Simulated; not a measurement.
A geometry from early in the relaxation of a constructed model of the (100) surface of 3C silicon carbide, Si-terminated, top plane replaced by Sb dimers, 2x1 (bottom of the slab: dihydride, held).

Host crystal: 3C silicon carbide, with a band gap (PBE, scalar-relativistic without spin-orbit coupling).

```
CELL_PARAMETERS angstrom
      0.00000     6.19426     0.00000
     -3.09713     0.00000     0.00000
      0.00000     0.00000    25.50000
ATOMIC_POSITIONS crystal
  C  0.25000 0.00000 0.34960
  C  0.75000 0.00000 0.34960
  Si 0.25000 0.50000 0.39255
  Si 0.75000 0.50000 0.39255
  C  0.99985 0.50000 0.43550
  C  0.50006 0.50000 0.43552
  Si 0.99949 0.00000 0.47853
  Si 0.49994 0.00000 0.47862
  C  0.24917 0.00000 0.52146
  C  0.75005 0.00000 0.52186
  Si 0.24646 0.50000 0.56461
  Si 0.75236 0.50000 0.56518
  C  0.00021 0.50000 0.60840
  C  0.49842 0.50000 0.60609
  Sb 0.00827 0.00000 0.67120
  Sb 0.49629 0.00000 0.66267
  H  0.39014 0.00000 0.32124
  H  0.10986 0.00000 0.32124
  H  0.89014 0.00000 0.32124
  H  0.60986 0.00000 0.32124
```

Slab: 20 atoms, 9.1 Å thick at the start with caps and adatoms (thin: gaps and levels are the slab's own); k 5x9x1, smearing 0.025 eV, dipole-corrected; one frame; held to the start's symmetry, so lower structures may exist; no spin, no spin-orbit, no U.

Which of the free atoms feel forces over three tenths of the largest with PBE, and what are they? Held atoms (counted from 1): 1, 2, 3, 4, 17, 18, 19, 20.



| atom | Fx (eV/Å) | Fy | Fz |
|---|---|---|---|
| Sb15 | 0.00 | -0.19 | -1.46 |
| C14 | 0.00 | 0.00 | -0.76 |
| Sb16 | 0.00 | 0.14 | 0.70 |
| C13 | 0.00 | 0.07 | 0.53 |
